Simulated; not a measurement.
This concerns the reaction energy. Reaction: ZnO (wurtzite) + H2 (gas) → Zn (hcp) + H2O (gas). Negative: the products are lower in energy.

Zn (hcp, P6₃/mmc), 2 atoms in the cell, k-point mesh 30×30×12 on the run's own vectors. Conventional cell: a = 2.6474 Å, b = 2.6474 Å, c = 5.0189 Å, α = 90.00°, β = 90.00°, γ = 120.00°.

ZnO (wurtzite, P6₃mc), 4 atoms in the cell, k-point mesh 12×12×8 on the run's own vectors.
```xyz
4
Lattice="3.2794 0.0000 0.0000 -1.6397 2.8400 0.0000 0.0000 0.0000 5.2936" Properties=species:S:1:pos:R:3 pbc="T T T"
Zn     1.6397     0.9467     2.6500
Zn     0.0000     1.8933     0.0032
O      1.6397     0.9467     4.6567
O      0.0000     1.8933     2.0100
```

An isolated H2O molecule (singlet) in a box of 11 × 13 × 13 Å.

An isolated H2 molecule (singlet) in a box of 11 × 11 × 13 Å.

Plane-wave PAW calculations with the program, its default PAW set, cutoff 420 eV. The structures are at rest with PBE; other levels are single points on them. HSE06 runs on coarser k-point meshes, mended by the PBE difference between the two meshes. Some cells are metallic or hold partly filled levels, where a hybrid on a coarse mesh is less sure. Neutral cells; Fermi-Dirac smearing of at most 0.10 eV in the solids, energies taken to zero width. The lattices are those relaxed with PBE, so at other levels the solids can be strained, which adds to the spread. A dispersion term (D3(BJ), or D4 for r2SCAN) was computed beside these levels and is taken off wherever the name lacks it. Static lattices, no vibrational contributions.

Question: What value does PBE give?

Answer: 0.34 eV, for ZnO (wurtzite) + H2 (gas) → Zn (hcp) + H2O (gas).

Question: What do the other levels give, and how wide is the spread?

Answer: 
| Method | value (eV) | less PBE |
|---|---|---|
| HSE06 | 0.46 | 0.12 |

The levels span 0.12 eV, from PBE (0.34) to HSE06 (0.46).
